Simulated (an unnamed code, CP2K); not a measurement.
An unnamed-code input for a self-consistent single point of Mg (P6_3/mmc, 2 atoms in the cell) (DFT, LDA (PW92), plane waves, PAW files made with PBE):

Unnamed-code input:
```yaml
# Mg
crystal:
  lattice:
    - [3.211670, 0.000000, 0.000000]
    - [-1.605835, 2.781388, 0.000000]
    - [0.000000, 0.000000, 5.205465]
  atoms:
    - { symbol: Mg, position: [0.333333, 0.666667, 0.250000] }
    - { symbol: Mg, position: [0.666667, 0.333333, 0.750000] }
kpoints:
  mp_grid: { grid: [12, 12, 7] }
hamiltonian:
  xc: lda
  pseudopotentials: { paw: { folder: ./paw }, kind: paw }
scf:
  occupations: { method: gaussian, width: 0.1 }
output:
  forces: true
  eigenvalues: true
  stress: true
```

### Question
Translate this input to CP2K.

### Answer
This is the input that was run; spellings and numerical settings could be chosen otherwise.

```
&GLOBAL
  PROJECT scf
  RUN_TYPE ENERGY_FORCE
  PRINT_LEVEL LOW
&END GLOBAL
&FORCE_EVAL
  METHOD Quickstep
  STRESS_TENSOR ANALYTICAL
  &DFT
    BASIS_SET_FILE_NAME BASIS_MOLOPT
    POTENTIAL_FILE_NAME GTH_POTENTIALS
    &QS
      METHOD GPW
      EPS_DEFAULT 1E-10
    &END QS
    &MGRID
      CUTOFF 1000
      REL_CUTOFF 50
      NGRIDS 5
    &END MGRID
    &SCF
      SCF_GUESS ATOMIC
      EPS_SCF 1E-6
      MAX_SCF 100
      ADDED_MOS 5
      &DIAGONALIZATION
        ALGORITHM STANDARD
      &END DIAGONALIZATION
      &MIXING
        METHOD BROYDEN_MIXING
        ALPHA 0.2
        NBUFFER 8
        BETA 1.5
      &END MIXING
      &SMEAR ON
        METHOD GAUSSIAN
        SIGMA [eV] 0.1
      &END SMEAR
    &END SCF
    &KPOINTS
      SCHEME MONKHORST-PACK 12 12 7
      GAMMA_CENTERED T
    &END KPOINTS
    &XC
      &XC_FUNCTIONAL PADE
      &END XC_FUNCTIONAL
    &END XC
    &PRINT
      &MO
        EIGENVALUES T
        OCCUPATION_NUMBERS T
        NDIGITS 8
        FILENAME mo
        &EACH
          QS_SCF 0
        &END EACH
        ADD_LAST NUMERIC
      &END MO
      &MULLIKEN OFF
      &END MULLIKEN
    &END PRINT
  &END DFT
  &SUBSYS
    &CELL
      A 3.21167000 0.00000000 0.00000000
      B -1.60583500 2.78138800 0.00000000
      C 0.00000000 0.00000000 5.20546500
      PERIODIC XYZ
    &END CELL
    &COORD
      SCALED
      Mg       0.33333300     0.66666700     0.25000000
      Mg       0.66666700     0.33333300     0.75000000
    &END COORD
    &KIND Mg
      BASIS_SET DZVP-MOLOPT-SR-GTH-q10
      POTENTIAL GTH-PADE-q10
    &END KIND
  &END SUBSYS
  &PRINT
    &FORCES ON
    &END FORCES
    &STRESS_TENSOR ON
    &END STRESS_TENSOR
  &END PRINT
&END FORCE_EVAL
```

Basis settings and potentials, where a program has them, do not carry over. This input uses DFT LDA (Pade form), GPW, DZVP-MOLOPT-SR-GTH basis, GTH-PADE potentials (GTH_POTENTIALS). LDA parametrisations can differ slightly between programs. Both were run: pressure -2.54 GPa in the unnamed code and -1.55 in CP2K. The unnamed code's pressure is the one without its finite-basis correction.

On the unnamed code: the starting cell comes from a database of computed structures (which also holds hypothetical and non-ambient phases and stackings), without a prior relaxation at this level. Its lattice was rescaled by a random factor within 2.5 % of one.

On CP2K: the starting cell comes from a database of computed structures (which also holds hypothetical and non-ambient phases and stackings), without a prior relaxation at this level. Its lattice was rescaled by a random factor within 2.5 % of one. Values carry the incompleteness of an atom-centred basis.
